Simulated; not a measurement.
Input:

```
CELL_PARAMETERS angstrom
      0.04404     2.57519     2.57519
      2.57519     0.04404     2.57519
      2.61922     2.61922     0.00000
ATOMIC_POSITIONS crystal
  Li 0.00000 0.00000 0.00000
  Cl 0.50000 0.50000 0.50000
```

No spin polarisation.

Calculations: DFT with PBE, PAW potentials and a 420 eV plane-wave cutoff, scalar-relativistic without spin-orbit coupling. Settings: 11×11×11 k-points, 0.05 eV Fermi–Dirac smearing.

Task: What is the computed stress (xx, yy, zz, yz, xz, xy; compression positive)?

Result: (0.04, 0.04, -0.02, 0.00, 0.00, -0.86) GPa.

Task: What is the computed band gap?

Result: 6.15 eV.

The cells carry an imposed strain or load. Stability against distortions was not tested. The cell was made from LiCl in the rock salt structure (space group Fm-3m, No. 225) by this change: tensor shear ε_xy = +1.71 %.
